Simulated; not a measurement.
# MoSi2, response to strain

Base system: MoSi$_{2}$ (space group I4/mmm, No. 139; a = 3.190 Å, c = 7.822 Å; relaxed with 0.1 eV smearing). Axes: x, y, z lie along a, b, c of the conventional cell.

Strains are applied to the cell and any free atomic positions relax.

Computed with Kohn–Sham DFT with the PBEsol functional, run with PAW and 420 eV plane waves, no SOC.

Candidates:
(a) uniaxial strain ε_xx = +1.00 %
(b) uniaxial strain ε_xx = −2.00 %
(c) uniaxial strain ε_xx = +2.50 %

Notes on the quantities. energy relative to the base: free energy F.

Question: Order them by energy relative to the base, highest first.

Answer: (c) uniaxial strain ε_xx = +2.50 % (+10 meV/atom), (b) uniaxial strain ε_xx = −2.00 % (+7.1 meV/atom), (a) uniaxial strain ε_xx = +1.00 % (+1.7 meV/atom)

Stability against distortions was not tested. All final runs are without spin polarisation.
